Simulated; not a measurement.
# Al on the 1x1 (110) surface of bcc Mo, one in a 2x2 cell, started at the site 'hollow Mo-Mo-Mo'

Level of theory: PBE (plane waves to 420 eV, PAW).

Slab: 17 atoms, 6.5 Å thick at the start under the adsorbate (thin: gaps and levels are the slab's own); k 6x6x1, smearing 0.1 eV, dipole-corrected; 8 atoms held, the rest relaxed; symmetry of the start imposed; no spin, no spin-orbit, no U, no dispersion correction. At the end it is bonded to 4 Mo. In PBE it is, or lies within 0.03 eV of, the lowest of the starts that converged.

The adsorption energy against an atom of fcc Al is -320 meV and the work function of the top face is 4.18 eV. The change of the work function is -0.41 eV and the change of the step from the bottom to the top vacuum level, against the clean slab comes out as -0.35 eV. The energy released by relaxation is 0.35 eV and the height of the binding atom over the mean of the host atoms within 0.3 Å of the top one is 1.955 Å. The nearest host atoms of the binding atom is Mo at 2.57 Å, Mo at 2.57 Å, Mo at 2.91 Å and the largest move of a host atom comes out as 0.08 Å. The note comes out as the adsorbate left its starting site by 0.6 Å and the cost comes out as roughly 3 core-minutes.

A negative adsorption energy means that the adsorbate is more stable on the surface than in its reference.
